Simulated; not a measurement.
BN: response to strain

Base system: BN in the wurtzite structure (space group P6_3mc, No. 186).

```yaml
crystal:
  lattice:
    - [2.54100, 0.00000, 0.00000]
    - [-1.27050, 2.20057, 0.00000]
    - [0.00000, 0.00000, 4.20330]
  atoms:
    - { symbol: B, position: [0.33333, 0.66667, 0.00027] }
    - { symbol: B, position: [0.66667, 0.33333, 0.50027] }
    - { symbol: N, position: [0.33333, 0.66667, 0.37473] }
    - { symbol: N, position: [0.66667, 0.33333, 0.87473] }
```

Cartesian axes are those of the cell as printed.

Strains are applied to the cell and any free atomic positions relax.

Level of theory: DFT with PBEsol, PAW potentials and a 420 eV plane-wave cutoff, spin-orbit coupling left out.

Notes on the quantities. energy relative to the base: free energy F.

| case | electron mass | band gap | energy relative to the base | smallest direct gap |
|---|---|---|---|---|
| base | 0.30 mₑ along c, 0.50 mₑ across (at K) | 4.96 eV | 0 meV/atom | 8.21 eV |
| uniaxial strain ε_zz = +0.60 % | 0.30 mₑ along z, 0.50 mₑ across (at K) | 4.95 eV | +0.7 meV/atom | 8.19 eV |
| uniaxial strain ε_zz = +1.20 % | 0.31 mₑ along z, 0.50 mₑ across (at K) | 4.94 eV | +2.7 meV/atom | 8.11 eV |
| uniaxial strain ε_zz = +1.80 % | 0.31 mₑ along z, 0.50 mₑ across (at K) | 4.94 eV | +6.0 meV/atom | 7.88 eV |
| uniaxial strain ε_zz = +2.40 % | not resolved (numerical noise) | 4.94 eV | +10 meV/atom | 7.65 eV |
| uniaxial strain ε_zz = +3.00 % | 0.32 mₑ along z, 0.50 mₑ across (at K) | 4.95 eV | +16 meV/atom | 7.42 eV |

Masses are band curvatures over ±0.01 Å⁻¹ around the edge. Stability against distortions was not tested.
